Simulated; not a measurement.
The slab is Si(111) 1x1 surface, 6 top atoms, 3 bilayers, bottom bilayer H-capped and fixed, every top atom capped by H; cell 11.5 x 6.6 Å; two neighbouring H replaced by OH; about 9 Å thick over its heavy atoms, 18 atoms held. The numbers are results of PBE-D3(BJ) (plane waves to 420 eV, PAW), not measurements. k mesh 1 x 2 x 1. The slab states were run without spin polarisation. No Hubbard U. Results hold for this slab, coverage and mesh. Electronic energies at 0 K: ends relaxed, saddle points by climbing-image NEB or a search from the band's top, no zero-point energy. The relaxed ends are local minima reached from one prepared geometry each.

Consider this step: H2O attacks the fragment of TiCl4 (twice exchanged) and HCl forms, starting from the surface left by an earlier step (the surface fragment of TiCl4 exchanges a second ligand with a neighbouring O-H group), after HCl has left.

Top of the path, atoms near the reaction (Cl(a4) is bonded to Ti across the cell edge, through its periodic image along y):

| atom | x (Å) | y (Å) | z (Å) |
|---|---|---|---|
| O(46) | 5.224 | 3.296 | 11.112 |
| O(48) | 2.430 | 3.407 | 11.106 |
| Ti(a0) | 3.821 | 3.320 | 12.254 |
| Cl(a2) | 1.861 | 2.774 | 14.172 |
| Cl(a4) | 4.259 | -1.436 | 13.406 |
| O(c0) | 4.119 | 1.692 | 13.205 |
| H(c1) | 3.027 | 1.889 | 13.862 |
| H(c2) | 4.306 | 0.760 | 12.962 |

A partial Hessian moves only the atoms 46, 48, a0, a2, a4, c0, c1, c2; the rest stay at rest.

What modes does it give at the top, and is this a first-order saddle within these atoms?

518i, 26, 53, 54, 77, 95, 117, 123, 172, 212, 258, 272, 386, 417, 424, 440, 528, 607, 739, 785, 861, 911, 1379, 3481 cm^-1. One clearly imaginary mode, so it is.

At the start the same atoms give 30, 33, 60, 70, 93, 104, 130, 190, 214, 226, 259, 280, 292, 372, 406, 420, 438, 493, 613, 725, 840, 1536, 3577, 3710 cm^-1. What is the zero-point correction to the barrier?

Zero-point correction -0.17 eV, half the sum of the real modes at the top less that at the start, which turns the barrier of 0.61 eV into 0.44 eV.
